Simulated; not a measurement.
TiO₂ under load (space group I4_1/amd), PBEsol, rigid bands. Condition of this run: biaxial strain xx = yy = -3 %, z clamped, atoms kept at the unstrained cell's fractional coordinates. Band gap 2.30 eV, N_c = 1.87e19 cm⁻³ and N_v = 2.08e20 cm⁻³ at 300 K, conductivity masses along x (a = (-1.83, 1.83, 4.78) Å; b = (1.83, -1.83, 4.78) Å; c = (1.83, 1.83, -4.78) Å) of 0.397 mₑ (electrons) and 2.23 mₑ (holes). Take k_BT = 0.02585 eV.

Question: What built-in voltage has an abrupt junction with N_A = 1e17 and N_D = 1e17 cm⁻³, all dopants ionised?

Answer: V_bi = E_g/e − (k_BT/e) ln(N_c N_v/(N_A N_D)) = 2.30 − 0.02585 × 12.87 = 1.97 V, for the computed gap. PBEsol underestimates the gap of TiO₂, so the real built-in voltage would be higher.

Question: A film of it is 5 nm thick, with its normal along the direction named. Estimate the confinement energies in an infinite well.

Answer: ħ²π²/(2m t²) = 0.376 eV·nm²/(m/mₑ × t²) gives 37.9 meV for electrons and 6.74 meV for holes, so the gap would widen to about 2.34 eV. Finite barriers and nonparabolic bands lower this, and with several valleys or bands the heaviest mass along the normal sets the lowest level, not this average.

Question: What thermal injection velocity √(2k_BT/πm) limits a ballistic channel along the direction named?

Answer: 8.54e6 cm/s for electrons and 3.60e6 cm/s for holes, a ratio of √(m_h/m_e) = 2.37, for dilute carriers.

Rigid bands with the computed gap; masses take one relaxation time for all states. Spin-orbit coupling is left out; where it splits the top of the valence band, N_v and the p-type Seebeck coefficient come out somewhat high without it.
